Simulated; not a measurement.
This input is the reference run, CuI in the wurtzite structure (space group P6_3mc, No. 186), computed with Kohn–Sham DFT with the PBEsol functional, run with PAW and 420 eV plane waves, no spin-orbit coupling:

Input:
```yaml
crystal:
  lattice:
    - [4.1869873566, 0, 0]
    - [-2.0934936783, 3.6260374161, 0]
    - [0, 0, 6.897793747]
  atoms:
    - { symbol: Cu, position: [0.6666666667, 0.3333333333, 0.873727055] }
    - { symbol: Cu, position: [0.3333333333, 0.6666666667, 0.373727055] }
    - { symbol: I, position: [0.6666666667, 0.3333333333, 0.501272945] }
    - { symbol: I, position: [0.3333333333, 0.6666666667, 0.001272945] }
basis: { ecutwfc: 420, ecutrho_ratio: 4, xc_grid: 2, fft_grid_basis: typed }
kpoints: { mp_grid: { grid: [9, 9, 5] } }
hamiltonian:
  xc: pbesol
  dispersion: none
  pseudopotentials: { kind: paw }
scf: { occupations: { method: fermi_dirac, width: 0.05 }, convergence: { dr2_threshold: 0.0000000004 } }
output: { forces: true, stress: true }
checkpoint: { write: state.ck, write_every: 1000 }
```

Write the input for this change: the cell is scaled by 0.9449 in all directions; the atoms relax in the strained cell.


Input:
```yaml
crystal:
  lattice:
    - [3.9562843532, 0, 0]
    - [-1.9781421766, 3.4262427545, 0]
    - [0, 0, 6.5177253115]
  atoms:
    - { symbol: Cu, position: [0.6666666667, 0.3333333333, 0.873727055] }
    - { symbol: Cu, position: [0.3333333333, 0.6666666667, 0.373727055] }
    - { symbol: I, position: [0.6666666667, 0.3333333333, 0.501272945] }
    - { symbol: I, position: [0.3333333333, 0.6666666667, 0.001272945] }
basis: { ecutwfc: 420, ecutrho_ratio: 4, xc_grid: 2, fft_grid_basis: typed }
kpoints: { mp_grid: { grid: [9, 9, 5] } }
hamiltonian:
  xc: pbesol
  dispersion: none
  pseudopotentials: { kind: paw }
scf: { occupations: { method: fermi_dirac, width: 0.05 }, convergence: { dr2_threshold: 0.0000000004 } }
relax: { f_tol: 0.005, max_steps: 50 }
output: { forces: true, stress: true }
checkpoint: { write: state.ck, write_every: 1000 }
```
This is the input that was run.

No phonon test of stability was made. The final runs are not spin-polarised. This is not the structure that CuI has at room temperature and ambient pressure.
